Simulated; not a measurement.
The slab is alpha-Al2O3(0001), fully hydroxylated, (sqrt3 x sqrt3)R30 cell, 3 oxygen layers, lowest OH layer fixed; cell 8.3 x 8.3 Å at 120°; about 4 Å thick over the host's atoms, 18 atoms held. Computed with PBE-D3(BJ) (plane waves to 420 eV, PAW). Sampling: 1x1x1 k points. The slab states were run without spin polarisation. No spin-orbit coupling. No Hubbard U. A thicker slab, a larger cell or a denser mesh can move such energies by a tenth of an eV or more. No zero-point or entropy terms are included. Each state was relaxed from one prepared geometry.

End state of this step: H2O attacks the fragment of WF6 (once exchanged) and HF forms. Atoms near the product:

```
atom    x (Å)   y (Å)   z (Å)
-----  ------  ------  ------
O(0)    0.715   1.325   6.159
O(1)   -1.810   2.872   6.153
O(5)   -1.591   0.063   6.163
O(7)   -4.060   1.288   6.147
Al(9)  -2.462   1.403   5.312
H(48)   0.714   1.064   7.096
H(49)  -0.840   2.873   6.294
H(50)  -3.147  -1.259   6.251
H(53)  -1.477   0.221   7.119
H(55)  -4.606   2.092   6.188
H(56)   0.586  -1.127   7.123
W(a0)  -4.021   4.338   8.603
F(a2)  -4.209   4.223  10.502
F(a3)  -4.119   6.181   8.836
F(a4)  -3.650   2.460   8.699
F(a5)  -2.133   4.534   8.765
F(a6)  -1.645   0.831   8.835
O(d0)  -5.943   4.102   8.609
H(d1)  -2.389   1.435   8.803
H(d2)  -6.406   4.122   9.466
```

What energy does it take to move HF into the gas, one a cell, with the surface relaxed behind it, and what are its closest contacts before it leaves?

0.63 eV. Its closest contacts to the rest of the cell: H(d1)...F(a4) 1.63 Å, F(a6)...H(53) 1.83 Å, H(d1)...H(53) 2.27 Å.
